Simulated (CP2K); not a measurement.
A self-consistent single point of Tl₃Si (P1, 4 atoms in the cell) with CP2K.

Method of the run: PBEsol, GPW, DZVP-MOLOPT-SR-GTH basis, GTH-PBE potentials (GTH_POTENTIALS) run with CP2K.

```yaml
crystal:
  lattice:
    - [4.78374, 0.00000, 0.00000]
    - [0.00000, 4.78374, 0.00000]
    - [0.00000, 0.00000, 4.78374]
  atoms:
    - { symbol: Tl, position: [0.98724, 0.51216, 0.50545] }
    - { symbol: Tl, position: [0.48297, 0.99737, 0.49068] }
    - { symbol: Tl, position: [0.52056, 0.50302, 0.01453] }
    - { symbol: Si, position: [0.00922, 0.98745, 0.98934] }
```

Reference input (self-consistent single point, DFT PBEsol, GPW, DZVP-MOLOPT-SR-GTH basis, GTH-PBE potentials (GTH_POTENTIALS)): CUTOFF = 500 Ry; REL_CUTOFF = 40 Ry; SMEAR/METHOD = FERMI_DIRAC; ELECTRONIC_TEMPERATURE = 1160.45 K; KPOINTS/SCHEME = MONKHORST-PACK 5 5 5; XC_FUNCTIONAL = PBE:PBESOL; Tl/BASIS_SET = DZVP-MOLOPT-SR-GTH; Tl/POTENTIAL = GTH-PBE-q13; Si/BASIS_SET = DZVP-MOLOPT-SR-GTH; Si/POTENTIAL = GTH-PBE-q4; METHOD = GPW; EPS_DEFAULT = 1e-10. This run's input differs from it in these lines:

```diff
@@ -17,3 +17,3 @@
       CUTOFF 500
-      REL_CUTOFF 40
+      REL_CUTOFF 20
       NGRIDS 5
```

Output, abridged:

```
 SCF WAVEFUNCTION OPTIMIZATION

  Step     Update method      Time    Convergence         Total energy    Change
     1 NoMix/Diag. 0.30E+00      -     0.64745881      -153.5148166577 -1.54E+02
     2 Broy./Diag. 0.30E+00      -     0.01031924      -154.4351439277 -9.20E-01
     3 Broy./Diag. 0.30E+00      -     0.03701619      -153.7580693242  6.77E-01
     4 Broy./Diag. 0.30E+00      -     0.00587681      -153.3252289240  4.33E-01
     5 Broy./Diag. 0.30E+00      -     0.00264874      -153.3407057561 -1.55E-02
     6 Broy./Diag. 0.30E+00      -     0.00128193      -153.3605213229 -1.98E-02
   [... 7 lines left out ...]
    14 Broy./Diag. 0.30E+00      -     0.00000062      -153.3644964817  5.81E-06
    15 Broy./Diag. 0.30E+00      -     0.00000066      -153.3644976168 -1.14E-06
    16 Broy./Diag. 0.30E+00      -     0.00000034      -153.3644976495 -3.27E-08
    17 Broy./Diag. 0.30E+00      -     0.00000010      -153.3644996108 -1.96E-06
  *** SCF run converged in    17 steps ***

  Overlap energy of the core charge distribution:               0.00000000000021
  Self energy of the core charge distribution:               -270.29810048151597
  Core Hamiltonian energy:                                     78.26784622965924
  Hartree energy:                                              59.45278409044580
  Exchange-correlation energy:                                -20.78427594126711
  Electronic entropic energy:                                  -0.00275350811445
  Fermi energy:                                                 0.23776531011556

  Total energy:                                              -153.36449961082479
  Total energy (extrapolated to T->0):                       -153.36312285676757

   [... lines left out ...]

 STRESS| Analytical stress tensor [bar]
 STRESS|                        x                   y                   z
 STRESS|      x       -1.62625789161E+04   4.76141612817E+02   3.33577326898E+02
 STRESS|      y        4.76141612817E+02  -1.74783383344E+04   6.96334095514E+02
 STRESS|      z        3.33577326898E+02   6.96334095514E+02  -1.51880606330E+04
 STRESS| 1/3 Trace                                            -1.63096592945E+04
```

The run converged in 17 iterations. Against the reference run the free energy hardly moves (within 1 meV/atom), the pressure moves little (-1.67 to -1.63 GPa) and the largest force goes from 0.266 to 0.254 eV/Å.

The starting cell comes from a database of computed structures (which also holds hypothetical and non-ambient phases and stackings), without a prior relaxation at this level. Its atoms were displaced at random from the sites of space group no. 221. Values carry the incompleteness of an atom-centred basis. The potentials were made for another functional than the one used.

Cost on one core of a shared machine: roughly 60 s.
